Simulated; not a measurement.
Take MoTe2 (space group P6_3/mmc, No. 194; a = 3.497 Å, c = 13.696 Å; layered, stacked along the Cartesian z axis) as the base.

Method: PBE-D3(BJ), PAW, 420 eV (no spin-orbit coupling).

Strains are applied to the cell and any free atomic positions relax.

One change was made to it. Results:

| quantity | base | after |
|---|---|---|
| smallest direct gap | 1.03 eV | 0.95 eV |
| largest internal atomic displacement | – | 0.016 Å |
| band gap | 0.60 eV | 0.55 eV |

Task: Which change produced these results?
(A) isotropic strain −1.80 %
(B) isotropic strain −0.60 %
(C) isotropic strain −2.40 %

Result: B, isotropic strain −0.60 %. For comparison, the band gap in the other runs: isotropic strain −2.40 % gives 0.35 eV; isotropic strain −1.80 % gives 0.42 eV.

With Te present, leaving out spin-orbit coupling can change the band edges. Whether these cells are dynamically stable was not tested. The D3 term's C6 switches between coordination references near this geometry, which can add small steps to energies.
